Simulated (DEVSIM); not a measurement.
Structure: Au/Ta2O5/SiO2/p-Si capacitor, at 300 K.

Layer 1 from the left is Ta2O5, thickness (nm) 2.80. Layer 2 from the left is SiO2, thickness (nm) 0.970. Layer 3 from the left is Si, thickness (nm) 9100, Na (cm⁻³) 4e15.

Metal gate on the left, work function 5.1 eV. Fixed charge at the semiconductor interface -2.5e11 cm⁻² (in units of +e); no interface traps.

This is a model device: material constants are rounded textbook-type values typed into the input, and sizes, dopings and lifetimes were drawn at random. Values at 300 K.

Ta2O5: gap (eV) 4.4, affinity (eV) 3.3, permittivity 24. SiO2: gap (eV) 9, affinity (eV) 0.9, permittivity 3.9. Si: gap (eV) 1.124, affinity (eV) 4.05, permittivity 11.7, Nc (cm⁻³) 2.86e19, Nv (cm⁻³) 3.1e19.

DEVSIM, 1D Poisson equation in equilibrium, Boltzmann statistics, complete ionisation; no quantum confinement or tunnelling. Metal contacts follow the ideal Schottky-Mott rule: no Fermi-level pinning, no interface dipoles.

Q: What does the simulation give for the flat-band voltage, the threshold voltage (band bending 2φF), the minimum of the low-frequency capacitance?

A: flat-band voltage 0.17 V; threshold voltage (band bending 2φF) 0.85 V; minimum of the low-frequency capacitance 0.0258 μF/cm².
